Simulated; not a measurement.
The starting structures come from a database of crystals and need not be the phases stable at ambient conditions.

 Where the default PAW files enter, the runs use the earlier of the program's two default sets.

Evanescent states of RbTl(SO4)2 (R32, not sure to be the ambient phase, 12 atoms a cell, 14.9 Å³ an atom) along the normal of (101)

All values below come from r2SCAN (plane waves, PAW).

No gap correction and no spin-orbit coupling.

Energies count from the valence-band top; κ is the least over a 6×4 mesh across the current.

```json
[
 {"E (eV)": "0.07", "κ (1/Å)": "0.240", "where": "off Γ"},
 {"E (eV)": "0.21", "κ (1/Å)": "0.336", "where": "Γ"},
 {"E (eV)": "0.35", "κ (1/Å)": "0.368", "where": "Γ"},
 {"E (eV)": "0.49", "κ (1/Å)": "0.396", "where": "Γ"},
 {"E (eV)": "0.63", "κ (1/Å)": "0.417", "where": "Γ"},
 {"E (eV)": "0.77", "κ (1/Å)": "0.417", "where": "Γ"},
 {"E (eV)": "0.91", "κ (1/Å)": "…", "where": "Γ"},
 {"E (eV)": "1.05", "κ (1/Å)": "…", "where": "Γ"},
 {"E (eV)": "1.19", "κ (1/Å)": "…", "where": "Γ"},
 {"E (eV)": "1.33", "κ (1/Å)": "…", "where": "Γ"},
 {"E (eV)": "1.47", "κ (1/Å)": "…", "where": "Γ"},
 {"E (eV)": "1.61", "κ (1/Å)": "…", "where": "Γ"},
 {"E (eV)": "1.75", "κ (1/Å)": "…", "where": "Γ"},
 {"E (eV)": "1.89", "κ (1/Å)": "…", "where": "Γ"},
 {"E (eV)": "2.03", "κ (1/Å)": "…", "where": "Γ"},
 {"E (eV)": "2.17", "κ (1/Å)": "0.328", "where": "Γ"},
 {"E (eV)": "2.31", "κ (1/Å)": "0.301", "where": "Γ"},
 {"E (eV)": "2.45", "κ (1/Å)": "0.263", "where": "Γ"},
 {"E (eV)": "2.59", "κ (1/Å)": "0.205", "where": "Γ"},
 {"E (eV)": "2.73", "κ (1/Å)": "0.070", "where": "Γ"}
]
```

**Question.** Complete the blanks.

**Answer.** 
- 0.91, κ (1/Å): 0.416
- 1.05, κ (1/Å): 0.414
- 1.19, κ (1/Å): 0.410
- 1.33, κ (1/Å): 0.405
- 1.47, κ (1/Å): 0.398
- 1.61, κ (1/Å): 0.390
- 1.75, κ (1/Å): 0.379
- 1.89, κ (1/Å): 0.366
- 2.03, κ (1/Å): 0.349
